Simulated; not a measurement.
## Bare Rh wire along [100], 9 atoms a period

Level of theory: PBE (plane waves to 420 eV, PAW). Mesh 1×1×16. No spin polarisation, so a magnetic state wasn't tested. It repeats along c; a and b span vacuum. An idealised model, cut from the bulk lattice. It keeps the symmetry and period of its start, so it need not be a minimum against all distortions.

period along the axis (9 atoms): 3.426 Å
largest distance between nuclei across the axis: 5.35 Å
energy over the bulk Rh: +1359 meV/atom
PBE gap: none (under 0.01 eV)
work function (PBE): 4.43 eV

```
CELL_PARAMETERS angstrom
     15.00000     0.00000     0.00000
      0.00000    15.00000     0.00000
      0.00000     0.00000     3.42585
ATOMIC_POSITIONS crystal
  Rh 0.37387 0.37387 0.00000
  Rh 0.36797 0.50000 0.50000
  Rh 0.37387 0.62613 0.00000
  Rh 0.50000 0.36797 0.50000
  Rh 0.50000 0.50000 0.00000
  Rh 0.50000 0.63203 0.50000
  Rh 0.62613 0.37387 0.00000
  Rh 0.63203 0.50000 0.50000
  Rh 0.62613 0.62613 0.00000
```
